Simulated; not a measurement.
**Ti on the 1x1 (110) surface of 3C silicon carbide (cut with top plane C + Si), one in a 2x2 cell, started at the site 'bridge C-Si (span 3.9 Å)'**

Host crystal: 3C silicon carbide, with a band gap (PBE, scalar-relativistic without spin-orbit coupling).

The numbers are results of PBE (plane waves to 420 eV, PAW), not measurements.

Model: 49-atom slab, 7.7 Å thick at the start under the adsorbate (thin: gaps and levels are the slab's own), 3x3x1 mesh, Fermi-Dirac 0.01 eV, dipole correction, 24 atoms held, the rest relaxed; no symmetry held; spin-polarised, ending with about 1.8 μB a cell, a value that depends on the mesh; orders that need a larger cell were not tried, no spin-orbit, no U, no dispersion correction. The slab shows no gap over 0.04 eV on its mesh. At the end it is bonded to 2 C + 3 Si. In PBE this state lies 0.92 eV over the lowest of the starts that converged ('top Si').

```yaml
adsorption energy against an atom of hcp Ti: 0.91 eV
work_function_of_the_top_face: 3.80 eV
change_of_the_step_from_the_bottom_to_the_top_vacuum_level_against_the_clean_slab: -1.36 eV
energy_released_by_relaxation: 1.58 eV
height of the binding atom over the mean of the host atoms within 0.3 Å of the top one: 1.119 Å
nearest_host_atoms_of_the_binding_atom: C at 2.21 Å, Si at 2.42 Å, C at 2.46 Å
largest_move_of_a_host_atom: 0.25 Å
note: in the relaxation the adsorbate left its starting site by 0.8 Å
cost: about 28 core-minutes (a rough figure)
```

A negative adsorption energy means that the adsorbate is more stable on the surface than in its reference.
